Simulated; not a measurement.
# Effect of uniaxial stress, 0.5 GPa tension along z on InAs

Consider InAs in the zinc blende structure (space group F-43m, No. 216; a = 6.109 Å). Axes: x, y, z lie along the cube axes.

Perturbation: uniaxial stress, 0.5 GPa tension along z; all other stress components relax to zero.

Method: plane-wave PAW DFT at the r2SCAN level (unnamed code 500 eV), no SOC. Γ-centred 9×9×9 mesh, Fermi–Dirac width 0.05 eV.

The volume per atom goes up by 0.08 Å³, from 28.50 Å³ to 28.58 Å³ and the space group goes from F-43m (No. 216) to I-4m2 (No. 119). The shortest interatomic distance rises by 0.003 Å to 2.648 Å and the energy increases by 0.4 meV/atom. The band gap goes from 0.08 eV to 0.04 eV and the valley order stays the same (the lowest conduction-band minima on the path, energy above the VBM, named in the base's zone): Γ 0.08 eV; L along ⟨111⟩ 1.25 eV before, and Γ 0.04 eV; L along [111] 1.22 eV under the load. The strain response (xx, yy, zz) is (−0.34, −0.34, +0.98) % (rough).

With a gap this small, meshes like the base's 9×9×9 leave anisotropic stresses uncertain by several tenths of a GPa, and small strain energies with them. Beyond what the load breaks, stability against distortions was not tested. The final runs are not spin-polarised. The gap under load is smaller than the width of the smearing. A zero or small gap of InAs can be the functional's error rather than a property of the material.
